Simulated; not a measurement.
The parent structure is MgSe in the rock salt structure (space group Fm-3m, No. 225; a = 5.472 Å).

The other end (x = 1) is MgO in the rock salt structure (space group Fm-3m, No. 225): 9.29 Å³/atom, gap 5.68 eV.

Computed with r2SCAN (plane waves to 500 eV, PAW, scalar-relativistic without spin-orbit coupling).

Before the change:

| Item | Value |
|---|---|
| Electron mass | 0.48 mₑ along k, 0.25 mₑ across (at X) |
| Volume per atom | 20.48 Å³ |
| Band gap | 2.48 eV |

Now apply this change: O replaces 50.0 % of the Se, ordered in a cell of 4 atoms (symmetry P4/mmm), with the cell lengths relaxed and the atoms held on their ideal sites by symmetry.

Tabulated Pauling electronegativity and covalent radius: Se 2.55, 1.20 Å; O 3.44, 0.66 Å.

Starting cell:

```
CELL_PARAMETERS angstrom
      0.00000    -2.46000    -2.46000
      0.00000    -2.46000     2.46000
     -4.92000     0.00000     0.00000
ATOMIC_POSITIONS crystal
  O  0.00000 0.00000 0.00000
  Se 0.50000 0.50000 0.50000
  Mg 0.00000 0.00000 0.50000
  Mg 0.50000 0.50000 0.00000
```

Question: What does the calculation give for the electron mass, volume per atom and band gap after the change?

Answer: The electron mass changes from 0.48 mₑ along k, 0.25 mₑ across (at X) to 0.21 mₑ along c, 0.33 mₑ across (at Γ); the volume per atom shrinks by 5.00 Å³ to 15.48 Å³; the band gap grows by 0.68 eV (2.48 eV → 3.16 eV).

These are small ordered cells, not random alloys; other orderings at the same x differ. Masses are band curvatures over ±0.01 Å⁻¹ around the edge. Along k means along the line from Γ to the band edge. Whether these cells are dynamically stable was not tested.

The program is a first-principles code.
